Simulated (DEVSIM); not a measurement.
System: abrupt In0.49Ga0.51P n-p junction, at 300 K.

```csv
layer (left to right),material,thickness (μm),Nd (cm⁻³),Na (cm⁻³),τn (s),τp (s)
1,In0.49Ga0.51P,0.790,5.7e16,-,1.7e-9,1.7e-9
2,In0.49Ga0.51P,0.190,-,7.3e14,1.7e-9,1.7e-9
```

Left contact: ohmic. Right contact: ohmic. Voltage is applied to the left contact. Recombination: SRH at mid-gap. Mobility is constant in doping.

This is a model device: material constants are rounded textbook-type values typed into the input, and sizes, dopings and lifetimes were drawn at random. Values at 300 K.

| parameter | In0.49Ga0.51P |
|---|---|
| gap (eV) | 1.89 |
| affinity (eV) | 4 |
| permittivity | 11.8 |
| Nc (cm⁻³) | 9e17 |
| Nv (cm⁻³) | 1.3e19 |
| μn (cm²/Vs) | 1500 |
| μp (cm²/Vs) | 80 |

Simulated with DEVSIM: 1D drift-diffusion, Boltzmann statistics, complete ionisation; no tunnelling, impact ionisation, image-force lowering or self-heating.

Q: Tabulate band edges, carrier densities and field at 10.0 V on the left contact.

A: Energies count from the Fermi level of the right contact; mesh points crowd at the junctions.

```
x (μm)   Ec (eV)  Ev (eV)  n (cm⁻³)  p (cm⁻³)  field (V/cm)
-------  -------  -------  --------  --------  ------------
0.000     -9.929  -11.819    5.7e16     < 1e2           ≈ 0
0.01195   -9.929  -11.819    5.7e16     < 1e2           ≈ 0
0.03163   -9.929  -11.819    5.7e16     < 1e2           ≈ 0
0.05834   -9.929  -11.819    5.7e16     < 1e2           ≈ 0
0.1179    -9.929  -11.819    5.7e16     < 1e2           ≈ 0
0.1930    -9.929  -11.819    5.7e16     < 1e2           ≈ 0
0.2950    -9.929  -11.819    5.7e16     < 1e2           ≈ 0
0.4813    -9.796  -11.686    3.4e14     < 1e2         43000
0.5877    -8.840  -10.730     < 1e2     < 1e2        140000
0.6660    -7.504   -9.394     < 1e2     < 1e2        200000
0.7136    -6.430   -8.320     < 1e2     < 1e2        250000
0.7559    -5.309   -7.199     < 1e2     < 1e2        280000
0.7764    -4.709   -6.599     < 1e2     < 1e2        300000
0.7889    -4.327   -6.217     < 1e2     < 1e2        310000
0.8043    -3.847   -5.737     < 1e2     < 1e2        310000
0.8208    -3.329   -5.219     < 1e2     < 1e2        310000
0.8458    -2.548   -4.438     < 1e2     < 1e2        310000
0.8770    -1.573   -3.463     < 1e2     < 1e2        310000
0.9211    -0.197   -2.087     < 1e2     < 1e2        310000
0.9470     0.609   -1.280     < 1e2     < 1e2        310000
0.9641     1.142   -0.748     < 1e2   3600000        310000
0.9800     1.637   -0.253     < 1e2    7.3e14        310000
```
